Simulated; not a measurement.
Start of a relaxation of a one-dimensional Cd body, 1 atoms a period:

```
CELL_PARAMETERS angstrom
     11.00000     0.00000     0.00000
      0.00000    11.00000     0.00000
      0.00000     0.00000     2.68200
ATOMIC_POSITIONS crystal
  Cd 0.50000 0.50000 0.00000
```

Calculation: PBE (plane waves to 420 eV, PAW). Mesh 1×1×112. No spin polarisation. One-dimensional cell, images about 11 Å apart. A hypothetical model. Fermi–Dirac width 0.02 eV. Atoms and the period are free.

### Question
What does it relax into, and how much energy is released?

### Answer
The free energy falls by 0.106 eV a period.

```
CELL_PARAMETERS angstrom
     11.00000     0.00000     0.00000
      0.00000    11.00000     0.00000
      0.00000     0.00000     3.22623
ATOMIC_POSITIONS crystal
  Cd 0.50000 0.50000 0.00000
```
